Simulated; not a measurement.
System: CsCl-type FeAl. Method: PBE-D3(BJ) (plane waves, PAW), without spin polarisation: this is the non-magnetic state, though PBE favours a ferromagnetic one.

Output (set-up and result lines):

```
Crystal: 2 atoms, lattice volume = 22.887 Å³
Basis set: ecut = 520 eV, 619 PW (Γ), exchange–correlation on 48×48×48 points (8 copies of the dense FFT grid, shifted against one another)
Bands: 14, of which v1, the nominal top of the filled ones, is band 10 counted from 1 (9 counted from 0)
Symmetry: 48 space group operations
Space group: Pm-3m (ITA 221), of the structure as read, at distance tolerance 2.8e-5 Å
k-points: 220 of 5832
Functional: x = pbe(κ = 0.804, μ = 0.2195149727645171), c = pbe(β = 0.06672455060314922)
SCF iter   1: F=—  HF=-5019.423320 eV  |F-HF|=—  |Δ(HF+E_count)|=         —  Δρ=3.99e-3  dr2=2.51e-3
SCF iter   2: F=—  HF=-5019.423162 eV  |F-HF|=—  |Δ(HF+E_count)|=   1.58e-4  Δρ=1.60e-3  dr2=4.08e-4
  ...
SCF iter   5: F=—  HF=-5019.423200 eV  |F-HF|=—  |Δ(HF+E_count)|=   1.50e-6  Δρ=1.23e-6  dr2=1.86e-10
SCF iter   6: F=-5019.423200 eV  HF=-5019.423200 eV  |F-HF|=4.55e-12  |Δ(HF+E_count)|=  3.91e-11  Δρ=1.62e-7  dr2=2.43e-12
SCF 1 converged in 6 iterations: F = -5019.423200 eV  dr2 = 2.43e-12
SCF converged after 6 iterations
Free energy (F): -5019.423200 eV
Internal energy: -5019.401061 eV  (E = F + TS)
E sigma→0 (E₀):  -5019.412131 eV
Fermi energy:    14.566343 eV
--- Forces (eV/Å), atoms counted from 1 ---
  atom   1  Al    -0.00000000     0.00000000     0.00000000
  atom   2  Fe    -0.00000000     0.00000000    -0.00000000
--- Stress (GPa, compression-positive) ---
       -0.000392       0.000000       0.000000
        0.000000      -0.000392       0.000000
       -0.000000       0.000000      -0.000392
  P = ⅓ Tr σ = -0.0004 GPa (-0.004 kbar)
```

Write an input file that could have produced this run (the log leaves some choices open).

One answer among several that fit: 
Input:
```yaml
crystal:
  lattice:
    - [2.8392063026, 0.0, 0.0]
    - [0.0, 2.8392063026, 0.0]
    - [0.0, 0.0, 2.8392063026]
  atoms:
    - { symbol: Al, position: [0.5, 0.5, 0.5] }
    - { symbol: Fe, position: [0.0, 0.0, 0.0] }
basis:
  ecutwfc: 520
  ecutrho_ratio: 4
  xc_grid: 2
kpoints:
  mp_grid: { grid: [18, 18, 18] }
hamiltonian:
  xc: pbe
  dispersion: d3bj
  pseudopotentials: { kind: paw }
scf:
  occupations: { method: fermi_dirac, width: 0.05 }
  convergence: { dr2_threshold: 0.0000000002 }
output:
  forces: true
  stress: true
  eigenvalues: true
```
